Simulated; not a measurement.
A structure of (SnTe)9/(NaI)7 rock salt (001) superlattice on SnTe off equilibrium:

```
CELL_PARAMETERS angstrom
      4.53255     0.00000     0.00000
      0.00000     4.53255     0.00000
      0.00000     0.00000    51.99400
ATOMIC_POSITIONS crystal
  Sn 0.00000 0.00000 0.00000
  Te 0.50000 0.50000 0.00000
  Sn 0.50000 0.50000 0.06164
  Te 0.00000 0.00000 0.06164
  Sn 0.00000 0.00000 0.12328
  Te 0.50000 0.50000 0.12328
  Sn 0.50000 0.50000 0.18493
  Te 0.00000 0.00000 0.18493
  Sn 0.00000 0.00000 0.24657
  Te 0.50000 0.50000 0.24657
  Sn 0.50000 0.50000 0.30821
  Te 0.00000 0.00000 0.30821
  Sn 0.00000 0.00000 0.36985
  Te 0.50000 0.50000 0.36985
  Sn 0.50000 0.50000 0.43149
  Te 0.00000 0.00000 0.43149
  Sn 0.00000 0.00000 0.49313
  Te 0.50000 0.50000 0.49313
  Na 0.50000 0.50000 0.55576
  I  0.00000 0.00000 0.55576
  Na 0.00000 0.00000 0.61936
  I  0.50000 0.50000 0.61936
  Na 0.50000 0.50000 0.68296
  I  0.00000 0.00000 0.68296
  Na 0.00000 0.00000 0.74657
  I  0.50000 0.50000 0.74657
  Na 0.50000 0.50000 0.81017
  I  0.00000 0.00000 0.81017
  Na 0.00000 0.00000 0.87377
  I  0.50000 0.50000 0.87377
  Na 0.50000 0.50000 0.93738
  I  0.00000 0.00000 0.93738
```

Computed with PBE (plane waves to 420 eV, PAW). Scalar-relativistic, without spin–orbit coupling. Its k-point mesh 7×7×1, Fermi–Dirac width 0.01 eV.

What forces act on the atoms (eV/Å, in the order given), and what is the pressure?


| atom | Fx | Fy | Fz |
|---|---|---|---|
| Sn1 | 0.000 | 0.000 | 0.494 |
| Te2 | 0.000 | 0.000 | -0.017 |
| Sn3 | 0.000 | 0.000 | -0.088 |
| Te4 | 0.000 | 0.000 | -0.156 |
| Sn5 | 0.000 | 0.000 | 0.045 |
| Te6 | 0.000 | 0.000 | 0.012 |
| Sn7 | 0.000 | 0.000 | 0.000 |
| Te8 | 0.000 | 0.000 | -0.008 |
| Sn9 | 0.000 | 0.000 | 0.000 |
| Te10 | 0.000 | 0.000 | 0.000 |
| Sn11 | 0.000 | 0.000 | 0.000 |
| Te12 | 0.000 | 0.000 | 0.008 |
| Sn13 | 0.000 | 0.000 | -0.045 |
| Te14 | 0.000 | 0.000 | -0.012 |
| Sn15 | 0.000 | 0.000 | 0.088 |
| Te16 | 0.000 | 0.000 | 0.156 |
| Sn17 | 0.000 | 0.000 | -0.494 |
| Te18 | 0.000 | 0.000 | 0.017 |
| Na19 | 0.000 | 0.000 | -0.031 |
| I20 | 0.000 | 0.000 | 0.304 |
| Na21 | 0.000 | 0.000 | 0.014 |
| I22 | 0.000 | 0.000 | 0.000 |
| Na23 | 0.000 | 0.000 | 0.000 |
| I24 | 0.000 | 0.000 | 0.000 |
| Na25 | 0.000 | 0.000 | 0.000 |
| I26 | 0.000 | 0.000 | 0.000 |
| Na27 | 0.000 | 0.000 | 0.000 |
| I28 | 0.000 | 0.000 | 0.000 |
| Na29 | 0.000 | 0.000 | -0.014 |
| I30 | 0.000 | 0.000 | 0.000 |
| Na31 | 0.000 | 0.000 | 0.031 |
| I32 | 0.000 | 0.000 | -0.304 |

Pressure: 0.24 GPa.
